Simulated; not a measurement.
**(CdS)13/(CdSe)5 zinc blende (111) superlattice on CdS (CdS and CdSe held in this type, which need not be the stable form)**

A (111) superlattice of 13 double layers of CdS and 5 of CdSe (both in the zinc blende type), in-plane lattice that of CdS; the cell holds Cd18S13Se5 (CdS and CdSe held in this type, which need not be the stable form). Offsets are the edge of CdSe less that of CdS.

Levels used, each named beside its values: PBE (plane waves to 420 eV, PAW); HSE06 (plane waves to 420 eV, PAW). Geometries and values that name no level are of the first. Scalar-relativistic, without spin–orbit coupling; PBE gaps are too small against experiment. Its k-point mesh 9×9×1, Fermi–Dirac width 0.01 eV. HSE06 ran on meshes of its own (6×6×2); its edges and gaps are taken over the mesh and over extra points off it, mostly where PBE has its edges.

* **period**: 63.03 Å
* **in-plane lattice vector**: 4.191 Å
* **strain of bulk CdSe held on this lattice, in plane and along the normal**: -4.35 %, then +3.69 %
* **PBE gap of the superlattice over the mesh and listed points off it**: 0.44 eV
* **slope of the mean potential energy in CdS**: +0.5 MV/cm × e
* **slope of the mean potential energy in CdSe**: -1.3 MV/cm × e
* **valence offset, CdSe less CdS (PBE)**: +0.63 eV
* **conduction offset, CdSe less CdS (PBE)**: -0.02 eV
* **valence offset, CdSe less CdS (HSE06 edges on the PBE line-up)**: +0.70 eV
* **conduction offset, CdSe less CdS (HSE06 edges on the PBE line-up)**: -0.04 eV

```yaml
crystal:
  lattice:
    - [4.19080, 0.00000, 0.00000]
    - [-2.09540, 3.62934, 0.00000]
    - [0.00000, 0.00000, 63.03055]
  atoms:
    - { symbol: Cd, position: [0.00000, 0.00000, 0.00095] }
    - { symbol: S, position: [0.00000, 0.00000, 0.04152] }
    - { symbol: Cd, position: [0.33333, 0.66667, 0.05513] }
    - { symbol: S, position: [0.33333, 0.66667, 0.09582] }
    - { symbol: Cd, position: [0.66667, 0.33333, 0.10942] }
    - { symbol: S, position: [0.66667, 0.33333, 0.15011] }
    - { symbol: Cd, position: [0.00000, 0.00000, 0.16372] }
    - { symbol: S, position: [0.00000, 0.00000, 0.20441] }
    - { symbol: Cd, position: [0.33333, 0.66667, 0.21801] }
    - { symbol: S, position: [0.33333, 0.66667, 0.25870] }
    - { symbol: Cd, position: [0.66667, 0.33333, 0.27231] }
    - { symbol: S, position: [0.66667, 0.33333, 0.31300] }
    - { symbol: Cd, position: [0.00000, 0.00000, 0.32661] }
    - { symbol: S, position: [0.00000, 0.00000, 0.36730] }
    - { symbol: Cd, position: [0.33333, 0.66667, 0.38090] }
    - { symbol: S, position: [0.33333, 0.66667, 0.42160] }
    - { symbol: Cd, position: [0.66667, 0.33333, 0.43520] }
    - { symbol: S, position: [0.66667, 0.33333, 0.47590] }
    - { symbol: Cd, position: [0.00000, 0.00000, 0.48950] }
    - { symbol: S, position: [0.00000, 0.00000, 0.53019] }
    - { symbol: Cd, position: [0.33333, 0.66667, 0.54379] }
    - { symbol: S, position: [0.33333, 0.66667, 0.58448] }
    - { symbol: Cd, position: [0.66667, 0.33333, 0.59808] }
    - { symbol: S, position: [0.66667, 0.33333, 0.63877] }
    - { symbol: Cd, position: [0.00000, 0.00000, 0.65237] }
    - { symbol: S, position: [0.00000, 0.00000, 0.69307] }
    - { symbol: Cd, position: [0.33333, 0.66667, 0.70668] }
    - { symbol: Se, position: [0.33333, 0.66667, 0.74911] }
    - { symbol: Cd, position: [0.66667, 0.33333, 0.76564] }
    - { symbol: Se, position: [0.66667, 0.33333, 0.80792] }
    - { symbol: Cd, position: [0.00000, 0.00000, 0.82446] }
    - { symbol: Se, position: [0.00000, 0.00000, 0.86675] }
    - { symbol: Cd, position: [0.33333, 0.66667, 0.88330] }
    - { symbol: Se, position: [0.33333, 0.66667, 0.92558] }
    - { symbol: Cd, position: [0.66667, 0.33333, 0.94213] }
    - { symbol: Se, position: [0.66667, 0.33333, 0.98440] }
```
